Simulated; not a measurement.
We consider BaO2 (I4/mmm, No. 139), described by PBEsol (plane waves, PAW).

Numerical settings: plane-wave cutoff 500 eV, 14×14×14 k mesh, gaussian smearing 0.02 eV, scalar-relativistic PAW data made under PBE.

Computed at the level's own relaxed cell.

Problem. Predict the equilibrium volume per atom, lattice constant a, c axis length and band gap.

Solution. 
- equilibrium volume per atom: 16.03 Å³/atom
- lattice constant a: 3.774 Å
- c axis length: 6.754 Å
- band gap: 2.06 eV (on the SCF k mesh)

Spin–orbit coupling is not included.

Static lattice: no zero-point or thermal effects.

Computing time: about 2.5 core-minutes (a rough figure).
